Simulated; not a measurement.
The starting structures come from a database of crystals and need not be the phases stable at ambient conditions.

 Where the default PAW files enter, the runs use the earlier of the program's two default sets.

Data:

```
Hf3N4
1.0
    6.71510     0.00000     0.00000
    0.00000     6.71510     0.00000
    3.35755    -3.35755     3.35755
Hf N
6 8
Cartesian
  0.83939   1.67877   0.00000
  3.35755   0.83939   1.67877
  5.87571   1.67877   3.35755
  6.71510  -0.83939   1.67877
  8.39387   3.35755   2.51816
  5.03632   3.35755   0.83939
  6.26633  -2.90878   2.90878
  2.12755  -1.23000   2.12755
  3.80632   2.90878   2.90878
  7.94510   1.23000   2.12755
  0.44877   3.80632   0.44877
  4.58755  -1.23000   1.23000
  2.90878   2.90878   0.44877
  5.48510   1.23000   1.23000
```

Space group of this cell: I-43d. The cell is taken as given; by r2SCAN its mean pressure is -2.1 GPa.

Computed with r2SCAN (plane waves, PAW).

The current runs along the normal of the first two printed vectors; no spin-orbit coupling. Scaled by the factor s: both lengths across the current (ions clamped). Meshes 10×10×10 and 6×6 across the current in all rows.

```
s     mean pressure (GPa)  slowest mid-gap decay constant κ (1/Å)
----  -------------------  --------------------------------------
0.98                 10.5                                   0.194
1.00                 -2.1                                   0.184
1.02                -12.3                                       ?
```

### Question
Take the slope of the slowest mid-gap decay constant κ against ln s from the two given rows, extrapolate to s = 1.02, and say what the run there gives.

### Answer
Slope = (0.194 − 0.184) / ln 0.98 = -0.495 1/Å. The line gives 0.184 + (-0.495) × ln 1.02 = 0.174 1/Å. The run gives 0.183 1/Å, 0.009 1/Å over the line, 90 % of the predicted step.
